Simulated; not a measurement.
Adsorption energy and surface dipole of F on the 1x1 (111) surface of fcc Ir, one in a 2x1 cell, started at the site 'hollow Ir-Ir-Ir over Ir at depth 4.4 Å', worked from the runs' numbers; total energies count from the potentials' own zero.

Computed with PBE (plane waves to 420 eV, PAW).

Set-up: 9 atoms, 6.6 Å thick at the start under the adsorbate (thin: gaps and levels are the slab's own); mesh 6x12x1; 0.1 eV smearing; dipole correction on; 4 atoms held, the rest relaxed; symmetry of the start imposed; no spin, no spin-orbit, no U, no dispersion correction. F left the hollow in the relaxation and ended on top of one Ir atom, 1.93 Å from it; the energy and dipole below are for this on-top site. In PBE it is, or lies within 0.03 eV of, the lowest of the starts that converged.

```tsv
quantity	value
slab with the adsorbate	-96286.629 eV
clean slab, same cell and mesh	-95478.847 eV
reference, ½ F2(g)	-805.593 eV
area of the cell	12.98 Å²
change of the step from the bottom to the top vacuum level	2.042 eV
```

What is the adsorption energy against this reference?

E(slab + adsorbate) − E(slab) − E(reference) = -2.19 eV, so in this state the adsorbate is more stable than in the reference, at a coverage of 7.71 a nm².

What dipole does adsorption add to the slab along the outward normal (Helmholtz relation, ε₀ = 0.005526 e/(V·Å))?

p = −ε₀·A·ΔV = -0.146 e·Å = -0.70 D; its negative end points to the vacuum, which raises the vacuum level.
